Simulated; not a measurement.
A periodic model of liquid or glassy (it is in mid-quench) Si90O36N96: The frame is taken from the quench, at a set temperature of 2392 K (mean kinetic temperature of the ramp that ends there 2894 K), run with the CHGNet potential and a short-range wall. O and N atoms were pushed apart under 1.9 Å during the dynamics, to hinder bonds among them. The volume is set by the preparation, not predicted. It is a model cell: composition and starting density were chosen by hand, and all elements were melted together. Levels lie close to the Fermi energy in this frame, and no moments were tried. The stretch lasted under a few ps.

```
CELL_PARAMETERS angstrom
     14.00675     0.00000     0.00000
      0.00000    14.00675     0.00000
      0.00000     0.00000    14.00675
ATOMIC_POSITIONS crystal
  Si 0.37762 0.27578 0.05502
  Si 0.17840 0.03601 0.89649
  Si 0.31114 0.65350 0.21023
  Si 0.53001 0.14696 0.39931
  Si 0.25335 0.53575 0.04251
  Si 0.07073 0.92322 0.06897
  Si 0.67125 0.52844 0.99495
  Si 0.58492 0.67713 0.25268
  Si 0.55874 0.01484 0.22771
  Si 0.67700 0.22066 0.05828
  Si 0.67608 0.81103 0.09074
  Si 0.25972 0.20312 0.77983
  Si 0.77637 0.90370 0.26347
  Si 0.72225 0.61395 0.78337
  Si 0.58999 0.74056 0.91500
  Si 0.15904 0.65820 0.41260
  Si 0.96560 0.67448 0.30855
  Si 0.66040 0.11614 0.76848
  Si 0.07985 0.96866 0.62322
  Si 0.51320 0.91066 0.78514
  Si 0.47409 0.74945 0.42404
  Si 0.77335 0.62804 0.41634
  Si 0.25852 0.75297 0.99954
  Si 0.88940 0.75623 0.11957
  Si 0.16454 0.05211 0.41264
  Si 0.18840 0.77153 0.56683
  Si 0.60757 0.41897 0.73671
  Si 0.54639 0.21067 0.19247
  Si 0.05588 0.80130 0.91818
  Si 0.56125 0.88113 0.54385
  Si 0.56734 0.01490 0.94776
  Si 0.94015 0.59481 0.72572
  Si 0.10416 0.18312 0.33127
  Si 0.16885 0.43861 0.44385
  Si 0.04431 0.55785 0.55380
  Si 0.51220 0.70416 0.08525
  Si 0.29299 0.86870 0.77774
  Si 0.84202 0.38173 0.43580
  Si 0.04858 0.10177 0.97931
  Si 0.45621 0.15382 0.66131
  Si 0.21554 0.17661 0.10669
  Si 0.43200 0.60076 0.56253
  Si 0.38183 0.02703 0.50995
  Si 0.88306 0.97557 0.01173
  Si 0.41033 0.38646 0.26043
  Si 0.14183 0.17805 0.57017
  Si 0.81888 0.13352 0.92966
  Si 0.97812 0.43474 0.89397
  Si 0.44980 0.52585 0.10768
  Si 0.86588 0.20620 0.71559
  Si 0.48348 0.39604 0.53518
  Si 0.75489 0.08191 0.17409
  Si 0.95477 0.60481 0.94946
  Si 0.93326 0.74258 0.57923
  Si 0.26009 0.05049 0.69451
  Si 0.33298 0.55192 0.38049
  Si 0.10341 0.47564 0.74536
  Si 0.06792 0.80062 0.74486
  Si 0.19924 0.63082 0.85266
  Si 0.81678 0.33921 0.86000
  Si 0.18079 0.37161 0.21461
  Si 0.53780 0.74555 0.70929
  Si 0.05163 0.48320 0.26381
  Si 0.73082 0.67965 0.62698
  Si 0.49911 0.22367 0.83861
  Si 0.69766 0.06563 0.50784
  Si 0.65927 0.28921 0.53038
  Si 0.26545 0.83965 0.16553
  Si 0.75680 0.66518 0.94054
  Si 0.89341 0.09106 0.37604
  Si 0.91172 0.25045 0.04102
  Si 0.20867 0.00430 0.22545
  Si 0.66970 0.41053 0.17923
  Si 0.31398 0.66312 0.67051
  Si 0.77316 0.41098 0.65681
  Si 0.28886 0.42504 0.62018
  Si 0.43025 0.82414 0.94094
  Si 0.04224 0.42679 0.08294
  Si 0.61772 0.32729 0.36756
  Si 0.46897 0.89707 0.10051
  Si 0.24783 0.83998 0.38532
  Si 0.73225 0.50604 0.31424
  Si 0.90616 0.22657 0.25795
  Si 0.05588 0.26412 0.74187
  Si 0.48315 0.40713 0.95204
  Si 0.98704 0.87294 0.38331
  Si 0.35660 0.49490 0.82914
  Si 0.43710 0.34157 0.71660
  Si 0.62390 0.91506 0.39486
  Si 0.97189 0.97574 0.81993
  O  0.89031 0.32869 0.34377
  O  0.95892 0.80078 0.47482
  O  0.32901 0.54260 0.59152
  O  0.40351 0.93022 0.79649
  O  0.79410 0.01877 0.06198
  O  0.31967 0.83867 0.27832
  O  0.47829 0.49677 0.47955
  O  0.47103 0.98217 0.16109
  O  0.99048 0.71146 0.93686
  O  0.98135 0.68747 0.17663
  O  0.49970 0.75084 0.30544
  O  0.25762 0.09429 0.16783
  O  0.23309 0.38647 0.51938
  O  0.76575 0.49476 0.20680
  O  0.72476 0.33446 0.43605
  O  0.82573 0.77686 0.61308
  O  0.77239 0.76078 0.17356
  O  0.71303 0.63548 0.51683
  O  0.79944 0.69887 0.83527
  O  0.48000 0.48310 0.86126
  O  0.29384 0.38288 0.24762
  O  0.41732 0.49095 0.32029
  O  0.06504 0.46071 0.48380
  O  0.14025 0.52763 0.84747
  O  0.20559 0.44099 0.69144
  O  0.16580 0.25483 0.81653
  O  0.47286 0.95437 0.50654
  O  0.16493 0.25035 0.20339
  O  0.98196 0.18055 0.71904
  O  0.36225 0.38326 0.79141
  O  0.86171 0.39602 0.55534
  O  0.91436 0.61239 0.55343
  O  0.97613 0.71504 0.69709
  O  0.43569 0.13279 0.46615
  O  0.72271 0.86491 0.36953
  O  0.25975 0.29433 0.06304
  N  0.79051 0.07008 0.43874
  N  0.52606 0.79060 0.82965
  N  0.03448 0.53442 0.66855
  N  0.07753 0.83196 0.62100
  N  0.53364 0.32091 0.79393
  N  0.84348 0.14169 0.23154
  N  0.57411 0.23699 0.30494
  N  0.50136 0.45185 0.66376
  N  0.96921 0.55680 0.83894
  N  0.66946 0.37768 0.61850
  N  0.71304 0.10226 0.63423
  N  0.94756 0.98582 0.31555
  N  0.36974 0.85120 0.06599
  N  0.31125 0.81118 0.88387
  N  0.38388 0.19971 0.74854
  N  0.53703 0.31135 0.45745
  N  0.89298 0.36097 0.94982
  N  0.46535 0.40135 0.15013
  N  0.93921 0.28158 0.15637
  N  0.46433 0.20967 0.10285
  N  0.69258 0.97550 0.21175
  N  0.61552 0.99265 0.84539
  N  0.61853 0.17832 0.47807
  N  0.52932 0.50348 0.01268
  N  0.11054 0.65938 0.53952
  N  0.80869 0.59446 0.69621
  N  0.01874 0.50042 0.99142
  N  0.81378 0.50165 0.42167
  N  0.83950 0.63601 0.01681
  N  0.95338 0.18177 0.94702
  N  0.10475 0.24052 0.64472
  N  0.62315 0.44294 0.31516
  N  0.17153 0.91797 0.14280
  N  0.26460 0.09267 0.83295
  N  0.92460 0.85090 0.05443
  N  0.06405 0.59759 0.31893
  N  0.64725 0.68786 0.71329
  N  0.54055 0.61412 0.14761
  N  0.23002 0.71609 0.13954
  N  0.19783 0.64189 0.98603
  N  0.85982 0.00228 0.89724
  N  0.65412 0.62248 0.89068
  N  0.79839 0.14881 0.63377
  N  0.54517 0.15035 0.74352
  N  0.69427 0.63588 0.30714
  N  0.06364 0.03458 0.87385
  N  0.99125 0.85118 0.84090
  N  0.30268 0.59394 0.78228
  N  0.44255 0.66801 0.67224
  N  0.28371 0.63671 0.31955
  N  0.04876 0.78828 0.30406
  N  0.23407 0.94038 0.69552
  N  0.14133 0.07765 0.28735
  N  0.47024 0.14116 0.94094
  N  0.67093 0.94692 0.51703
  N  0.69553 0.38170 0.86128
  N  0.14929 0.85582 0.97798
  N  0.71613 0.48896 0.72932
  N  0.78988 0.21820 0.01346
  N  0.76597 0.15800 0.80769
  N  0.65242 0.36161 0.94134
  N  0.03928 0.39100 0.79342
  N  0.21479 0.54433 0.42764
  N  0.07376 0.96048 0.45175
  N  0.33483 0.48978 0.97301
  N  0.43946 0.29927 0.94188
  N  0.38476 0.36228 0.59334
  N  0.58513 0.81016 0.45230
  N  0.81905 0.32606 0.73408
  N  0.00246 0.01168 0.05050
  N  0.99481 0.96605 0.69468
  N  0.16836 0.44767 0.10511
  N  0.57715 0.02218 0.34192
  N  0.28240 0.99858 0.44534
  N  0.48636 0.72308 0.97230
  N  0.89461 0.90155 0.33193
  N  0.59472 0.13108 0.93793
  N  0.36530 0.07133 0.62841
  N  0.56626 0.82776 0.13796
  N  0.65657 0.14073 0.14925
  N  0.48278 0.93093 0.99016
  N  0.16533 0.17737 0.44060
  N  0.36795 0.61518 0.11216
  N  0.87821 0.68401 0.37213
  N  0.26095 0.79225 0.48521
  N  0.56071 0.86724 0.67417
  N  0.15388 0.43037 0.31888
  N  0.69184 0.79532 0.96849
  N  0.69203 0.31399 0.13728
  N  0.13465 0.77508 0.37272
  N  0.12331 0.73057 0.83462
  N  0.24206 0.76055 0.68542
  N  0.40862 0.66452 0.46402
  N  0.98729 0.19937 0.35200
  N  0.15606 0.06386 0.63266
  N  0.18196 0.12073 0.00494
```

These are PBE, scalar-relativistic without spin-orbit coupling (plane waves to 420 eV, PAW) values and carry that method's errors. Sampling: the zone centre alone; Fermi-Dirac width 0.1 eV; no spin polarisation. One k-point is coarse where levels lie close to the Fermi energy, as here: forces can move by some tenths of an eV/Å on a denser mesh.

Q: What static pressure (without the ions' kinetic part) does the frame have on this sampling and cutoff?

A: 1.09 GPa

Q: What forces act on the atoms?

A: 
| atom | Fx | Fy | Fz |
|---|---|---|---|
| Si1 | 3.28 | 1.77 | -1.85 |
| Si2 | 3.56 | 0.15 | 0.61 |
| Si3 | -2.06 | 2.18 | -2.52 |
| Si4 | 1.68 | 0.57 | 0.20 |
| Si5 | -1.36 | 1.00 | -0.03 |
| Si6 | 3.20 | -6.25 | 0.16 |
| Si7 | -4.14 | -2.90 | 1.59 |
| Si8 | 1.64 | -1.12 | 1.48 |
| Si9 | 2.32 | 3.18 | -1.38 |
| Si10 | -0.69 | 1.90 | -1.45 |
| Si11 | 2.31 | -0.60 | 0.27 |
| Si12 | 1.75 | -1.28 | 0.20 |
| Si13 | 0.81 | -2.69 | 4.07 |
| Si14 | 1.14 | -1.23 | -1.64 |
| Si15 | 3.53 | -1.59 | 0.17 |
| Si16 | -1.47 | -2.13 | -1.40 |
| Si17 | 6.38 | 1.34 | -4.66 |
| Si18 | -1.16 | -3.31 | -0.92 |
| Si19 | 1.85 | -3.05 | -3.57 |
| Si20 | 5.77 | 1.09 | -1.23 |
| Si21 | 2.34 | 2.14 | -2.57 |
| Si22 | 3.97 | 1.36 | -0.86 |
| Si23 | -3.46 | 0.48 | 0.78 |
| Si24 | 1.00 | -3.28 | 0.12 |
| Si25 | 1.54 | -5.40 | 1.78 |
| Si26 | -5.60 | -0.76 | 5.59 |
| Si27 | -1.74 | -1.27 | -1.38 |
| Si28 | 0.06 | -2.73 | -1.97 |
| Si29 | 3.63 | -3.00 | 1.95 |
| Si30 | 1.33 | 4.98 | 5.00 |
| Si31 | -2.74 | 0.58 | 0.53 |
| Si32 | -1.74 | 1.86 | -1.70 |
| Si33 | -0.74 | 0.91 | -0.92 |
| Si34 | -0.73 | 0.55 | -1.91 |
| Si35 | -2.80 | 1.89 | -1.81 |
| Si36 | -1.21 | 3.53 | 0.69 |
| Si37 | -0.74 | 0.03 | -2.17 |
| Si38 | -0.59 | 2.24 | 0.84 |
| Si39 | -0.98 | 1.57 | -0.39 |
| Si40 | -1.35 | -0.56 | -0.86 |
| Si41 | -0.76 | 3.58 | -0.97 |
| Si42 | 2.59 | -3.93 | -0.78 |
| Si43 | -1.04 | 1.72 | -0.40 |
| Si44 | 3.73 | -4.75 | 0.89 |
| Si45 | -0.66 | 0.23 | -0.63 |
| Si46 | 3.06 | -6.55 | -6.28 |
| Si47 | 1.76 | -1.50 | -4.01 |
| Si48 | 0.78 | 1.10 | -1.20 |
| Si49 | 3.28 | -3.38 | -0.96 |
| Si50 | -4.20 | -0.58 | 0.82 |
| Si51 | 1.65 | 0.72 | 1.08 |
| Si52 | 0.91 | -1.88 | -0.30 |
| Si53 | -1.16 | 0.65 | 1.80 |
| Si54 | 0.26 | -0.49 | -2.03 |
| Si55 | 1.51 | 2.72 | 0.44 |
| Si56 | 0.83 | -0.05 | 1.21 |
| Si57 | 2.56 | 1.01 | 0.88 |
| Si58 | -2.39 | -1.25 | -0.88 |
| Si59 | -1.59 | -0.11 | 1.52 |
| Si60 | -3.00 | 0.16 | -1.56 |
| Si61 | 3.50 | 0.51 | -0.98 |
| Si62 | 0.28 | 0.04 | 0.14 |
| Si63 | -0.13 | 3.21 | 1.89 |
| Si64 | 6.37 | 0.80 | -2.53 |
| Si65 | -3.76 | -5.58 | 4.33 |
| Si66 | -0.43 | 1.51 | 1.58 |
| Si67 | -2.83 | -1.01 | 0.03 |
| Si68 | 0.03 | -2.42 | 0.32 |
| Si69 | 2.99 | 5.73 | 0.38 |
| Si70 | -1.19 | -1.80 | -0.19 |
| Si71 | -0.81 | 2.93 | 0.82 |
| Si72 | 0.82 | -0.54 | -0.16 |
| Si73 | -0.46 | 6.97 | 3.30 |
| Si74 | 0.06 | -0.85 | 4.39 |
| Si75 | 4.63 | 0.20 | -1.44 |
| Si76 | -0.15 | 0.16 | -4.50 |
| Si77 | -3.70 | 2.31 | -1.38 |
| Si78 | 1.53 | 0.01 | 1.69 |
| Si79 | -0.86 | 3.67 | -0.68 |
| Si80 | 1.56 | -4.55 | -2.02 |
| Si81 | -1.64 | 3.43 | -4.19 |
| Si82 | -1.02 | 1.06 | 1.26 |
| Si83 | 4.36 | 7.32 | 1.55 |
| Si84 | 3.34 | 4.35 | 4.84 |
| Si85 | 1.41 | 2.66 | -0.92 |
| Si86 | 8.34 | -2.13 | 4.89 |
| Si87 | 2.82 | -0.22 | 5.20 |
| Si88 | 1.71 | 1.06 | -2.88 |
| Si89 | 2.23 | 2.15 | 2.31 |
| Si90 | -0.92 | -2.23 | -2.96 |
| O91 | -2.02 | 1.17 | 0.51 |
| O92 | -0.25 | 0.11 | 2.26 |
| O93 | -0.60 | 1.93 | 1.49 |
| O94 | -1.50 | 0.14 | -0.72 |
| O95 | -2.22 | 2.80 | 3.12 |
| O96 | -1.13 | -0.04 | 0.34 |
| O97 | -0.91 | 2.98 | 1.84 |
| O98 | -0.51 | 5.69 | 5.42 |
| O99 | -0.87 | -1.99 | 3.07 |
| O100 | -4.55 | 1.64 | -0.69 |
| O101 | 0.60 | -1.88 | -0.20 |
| O102 | 2.80 | -0.45 | -0.13 |
| O103 | 0.17 | -1.16 | 0.43 |
| O104 | -0.66 | -2.64 | -2.63 |
| O105 | -0.33 | -1.54 | 0.22 |
| O106 | -2.72 | -1.91 | -0.19 |
| O107 | -0.57 | 2.04 | -2.18 |
| O108 | -0.66 | 1.40 | 1.25 |
| O109 | -0.71 | -1.40 | 0.84 |
| O110 | -1.71 | 1.71 | -2.92 |
| O111 | 1.08 | -1.15 | -0.77 |
| O112 | -1.38 | 0.76 | 0.27 |
| O113 | -2.82 | 1.22 | 2.16 |
| O114 | 1.33 | 0.21 | -1.88 |
| O115 | -1.91 | 0.09 | 1.45 |
| O116 | -2.09 | 0.84 | -0.22 |
| O117 | -0.28 | -1.17 | 0.62 |
| O118 | -1.11 | -0.33 | 0.44 |
| O119 | -5.01 | -0.68 | 1.97 |
| O120 | -4.65 | 1.47 | -0.23 |
| O121 | -1.09 | -1.16 | 0.65 |
| O122 | 4.11 | 1.43 | 0.13 |
| O123 | 0.11 | -0.86 | 0.63 |
| O124 | -0.62 | -1.11 | -1.09 |
| O125 | 1.33 | -0.20 | -4.75 |
| O126 | 1.98 | -3.78 | 0.47 |
| N127 | 4.16 | 1.17 | -2.58 |
| N128 | -1.32 | 1.95 | -2.12 |
| N129 | -0.61 | -0.38 | 1.14 |
| N130 | 2.59 | 0.84 | -0.45 |
| N131 | 2.94 | 4.70 | -3.71 |
| N132 | -4.56 | -6.35 | 0.07 |
| N133 | -1.04 | -2.36 | 0.18 |
| N134 | 2.30 | -1.44 | 0.96 |
| N135 | -3.56 | -1.29 | -0.27 |
| N136 | -2.65 | -4.21 | -2.32 |
| N137 | 2.02 | 1.03 | 2.02 |
| N138 | 0.30 | 1.30 | 1.04 |
| N139 | -5.80 | -3.81 | 1.64 |
| N140 | 1.99 | -1.60 | 3.02 |
| N141 | -0.65 | 5.10 | 2.23 |
| N142 | -0.14 | 3.91 | 3.35 |
| N143 | 0.75 | 0.28 | -0.98 |
| N144 | -1.35 | 1.72 | -0.12 |
| N145 | 0.22 | -0.17 | -2.50 |
| N146 | 0.58 | -0.36 | 2.97 |
| N147 | 0.52 | -0.01 | -0.80 |
| N148 | -0.93 | -2.90 | -5.37 |
| N149 | 4.02 | -4.00 | 2.50 |
| N150 | 1.93 | 0.46 | 1.87 |
| N151 | 2.31 | 0.68 | -2.24 |
| N152 | 3.03 | 2.47 | -1.64 |
| N153 | -1.29 | 1.43 | 0.39 |
| N154 | -3.08 | 1.10 | -4.26 |
| N155 | 3.15 | -0.04 | 1.17 |
| N156 | 0.78 | -1.44 | 1.41 |
| N157 | 0.06 | 7.02 | 0.35 |
| N158 | 1.52 | -2.67 | -2.29 |
| N159 | -0.80 | 1.44 | 1.73 |
| N160 | -0.03 | -1.17 | -2.64 |
| N161 | 0.59 | 2.44 | 0.09 |
| N162 | -0.68 | -0.64 | 0.65 |
| N163 | -0.87 | 0.00 | -1.68 |
| N164 | 2.38 | -1.26 | 4.69 |
| N165 | 1.12 | 4.88 | 0.57 |
| N166 | 2.25 | -0.51 | -2.83 |
| N167 | 1.43 | 1.43 | -1.12 |
| N168 | -2.57 | -0.69 | 0.76 |
| N169 | -0.47 | 0.00 | -2.12 |
| N170 | 2.44 | -1.46 | 0.34 |
| N171 | -1.52 | -1.10 | 1.90 |
| N172 | 0.20 | 1.80 | 0.56 |
| N173 | -1.19 | 4.42 | -4.10 |
| N174 | -0.72 | 1.32 | -0.35 |
| N175 | 0.71 | 0.47 | -2.09 |
| N176 | 0.16 | 2.55 | -2.13 |
| N177 | 0.63 | 0.60 | 3.21 |
| N178 | 0.56 | -6.04 | 3.71 |
| N179 | -1.41 | 0.18 | 3.10 |
| N180 | 3.83 | -1.98 | -2.54 |
| N181 | -3.93 | 0.32 | -0.85 |
| N182 | -0.01 | -2.18 | 2.36 |
| N183 | -1.78 | 0.21 | 1.55 |
| N184 | -3.27 | 1.34 | 3.28 |
| N185 | 0.54 | -1.64 | -0.77 |
| N186 | 2.79 | 0.74 | 3.61 |
| N187 | -0.82 | 1.72 | -0.24 |
| N188 | -2.11 | -5.90 | 0.75 |
| N189 | 4.02 | 1.34 | 1.69 |
| N190 | 1.17 | 1.52 | 0.94 |
| N191 | 1.13 | -1.44 | -3.29 |
| N192 | -2.36 | -0.02 | 2.16 |
| N193 | -1.58 | -3.53 | 2.27 |
| N194 | -4.07 | -3.68 | 0.23 |
| N195 | 3.28 | -1.32 | 0.96 |
| N196 | -2.04 | 3.84 | 0.06 |
| N197 | -4.48 | 1.59 | 5.20 |
| N198 | 0.25 | 0.53 | 1.21 |
| N199 | -1.39 | -0.14 | 3.52 |
| N200 | -1.73 | -0.44 | -1.26 |
| N201 | -0.08 | -2.24 | 1.57 |
| N202 | -8.88 | 3.55 | -6.13 |
| N203 | -0.26 | 4.49 | 2.70 |
| N204 | 0.74 | -0.72 | -1.40 |
| N205 | -0.83 | -2.73 | -0.28 |
| N206 | -2.53 | 0.96 | -0.98 |
| N207 | 3.15 | 1.25 | -4.81 |
| N208 | -0.77 | -0.65 | 2.16 |
| N209 | -0.48 | -1.97 | -0.09 |
| N210 | -6.77 | -0.98 | 2.43 |
| N211 | 3.80 | -1.37 | 1.07 |
| N212 | -1.82 | -1.76 | -2.25 |
| N213 | -3.32 | -2.84 | -1.07 |
| N214 | -0.75 | -2.05 | 0.81 |
| N215 | -0.46 | -4.47 | -1.98 |
| N216 | -0.62 | 0.69 | -2.43 |
| N217 | 1.79 | 0.19 | -2.44 |
| N218 | 2.15 | -1.66 | -1.28 |
| N219 | -0.31 | -2.22 | 0.46 |
| N220 | -0.94 | -2.66 | -0.91 |
| N221 | -0.52 | 4.06 | -3.60 |
| N222 | -4.76 | -1.02 | -1.77 |
(forces in eV/Å)
